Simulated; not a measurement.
**Fermi-surface data of Ge (P6/mmm)**

Input:

```
CELL_PARAMETERS angstrom
      1.41056    -2.44312     0.00000
      1.41056     2.44312     0.00000
      0.00000     0.00000     2.66170
ATOMIC_POSITIONS crystal
  Ge 0.50000 0.50000 0.00000
```

Calculation: r2SCAN, rigid bands (plane waves, PAW, scalar-relativistic). Condition of this run: functional r2SCAN on the same cell. Geometry: cell and atoms relaxed with PBEsol.

```json
{
  "density of states at the Fermi level": "0.380 states/(eV·cell), both spins",
  "bare Sommerfeld coefficient": "0.90 mJ/(mol of atoms·K²)",
  "drude_plasma_energy": "12.5 (x), 12.5 (y), 11.6 (z) eV",
  "root-mean-square Fermi velocity": "1.7e6 m/s",
  "resistivity times τ": "3.1 (x), 3.1 (y), 3.6 (z) ×10⁻²² Ω·m·s",
  "resistivity_times_mean_free_path": "5.4 (x), 5.4 (y), 6.0 (z) ×10⁻¹⁶ Ω·m²"
}
```

A metal at this level (no band gap); rigid bands, thermally averaged at 300 K, both spins. Spin-orbit coupling is left out. τ is one relaxation time for all states; the product of resistivity and mean free path takes one path for all states instead.

Ge (P6/mmm) is not the form stable at room temperature and pressure; it is a metastable, high-pressure, high- or low-temperature or hypothetical form.
